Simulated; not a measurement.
We look at the strain energy of Ti2O3, cell A over cell B. The value is E(A) − E(B), in meV per atom.

A: Ti2O3 (corundum, R-3c), 30 atoms in the cell, strained: lattice held at the given values; metallic (partly filled levels) with PBE; spin state with PBE: run without spin, k-point mesh 7×7×2 on the run's own vectors.
```xyz
30
Lattice="5.1054 0.0000 0.0000 -2.5527 4.4214 0.0000 0.0000 0.0000 13.7846" Properties=species:S:1:pos:R:3 pbc="T T T"
Ti     2.5527     1.4738     2.4687
Ti     2.5527     1.4738     6.7210
Ti     0.0000     2.9476     4.4236
Ti     0.0000     0.0000     4.7661
O      1.5978     2.9476     5.7436
O      3.5076     0.0000     3.4462
O     -0.7989     4.3314     5.7436
O     -1.7538     3.0377     3.4462
O     -0.7989     1.5638     5.7436
O      0.7989     1.3838     3.4462
Ti     0.0000     2.9476     7.0636
Ti     0.0000     2.9476    11.3159
Ti     0.0000     0.0000     9.0185
Ti     2.5527     1.4738     9.3610
O      1.5978     0.0000    10.3385
O      0.9549     1.4738     8.0410
O     -0.7989     1.3838    10.3385
O      3.3516     0.0900     8.0410
O      1.7538     3.0377    10.3385
O      3.3516     2.8576     8.0410
Ti     0.0000     0.0000    11.6585
Ti     0.0000     0.0000     2.1262
Ti     2.5527     1.4738    13.6134
Ti     0.0000     2.9476     0.1713
O      4.1505     1.4738     1.1487
O     -1.5978     2.9476    12.6359
O      1.7538     2.8576     1.1487
O      0.7989     1.5638    12.6359
O      1.7538     0.0900     1.1487
O      0.7989     4.3314    12.6359
```

B: Ti2O3 (corundum, R-3c), 30 atoms in the cell, strained: lattice held at the given values; metallic (partly filled levels) with PBE; spin state with PBE: run without spin, k-point mesh 7×7×2 on the run's own vectors.
```xyz
30
Lattice="5.1438 0.0000 0.0000 -2.5719 4.4547 0.0000 0.0000 0.0000 13.5796" Properties=species:S:1:pos:R:3 pbc="T T T"
Ti     2.5719     1.4849     2.4375
Ti     2.5719     1.4849     6.6156
Ti     0.0000     2.9698     4.3523
Ti     0.0000     0.0000     4.7008
O      1.6097     2.9698     5.6582
O      3.5342     0.0000     3.3949
O     -0.8048     4.3638     5.6582
O     -1.7671     3.0607     3.3949
O     -0.8048     1.5758     5.6582
O      0.8048     1.3940     3.3949
Ti     0.0000     2.9698     6.9641
Ti     0.0000     2.9698    11.1421
Ti     0.0000     0.0000     8.8789
Ti     2.5719     1.4849     9.2273
O      1.6097     0.0000    10.1847
O      0.9622     1.4849     7.9215
O     -0.8048     1.3940    10.1847
O      3.3767     0.0909     7.9215
O      1.7671     3.0607    10.1847
O      3.3767     2.8789     7.9215
Ti     0.0000     0.0000    11.4906
Ti     0.0000     0.0000     2.0890
Ti     2.5719     1.4849    13.4054
Ti     0.0000     2.9698     0.1742
O      4.1816     1.4849     1.1316
O     -1.6097     2.9698    12.4480
O      1.7671     2.8789     1.1316
O      0.8048     1.5758    12.4480
O      1.7671     0.0909     1.1316
O      0.8048     4.3638    12.4480
```

Plane-wave PAW calculations with the program, its PAW set soft_1, cutoff 420 eV, 500 eV for r2SCAN. The structures are at rest with PBE, within the held lattices; other levels are single points on them. HSE06 runs on coarser k-point meshes, mended by the PBE difference between the two meshes. Neutral cells; Fermi-Dirac smearing of at most 0.05 eV in the solids, energies taken to zero width. The lattices are those relaxed with PBE or held as stated, so at other levels the solids can be strained, which adds to the spread. Larger cells are relaxed from a start prepared with the learned potential CHGNet till forces fall under 0.03 eV/Å, which some starts already meet. A dispersion term (D3(BJ), or D4 for r2SCAN) was computed beside these levels and is taken off wherever the name lacks it. Space groups of crystals are read within 0.01 Å. Nuclei at rest; no vibrational terms. No structure search was made; lower ones may exist. The state moves with the level: B is free of partly filled levels with HSE06 but metallic or partly filled with PBE.

Levels: PBE, LDA, PBEsol, r2SCAN, r2SCAN+D4, HSE06.

Question: Which lies lower at each level?

Answer: too close to call: PBE (-4), r2SCAN (-2), r2SCAN+D4 (-2); Ti2O3 (corundum, R-3c) (A): LDA (-5), PBEsol (-5); Ti2O3 (corundum, R-3c) (B): HSE06 (6) (values in meV/atom; within 4 meV/atom of zero counts as too close to call). The levels shown span 11 meV/atom, from LDA (-5) to HSE06 (6). They disagree on the sign.
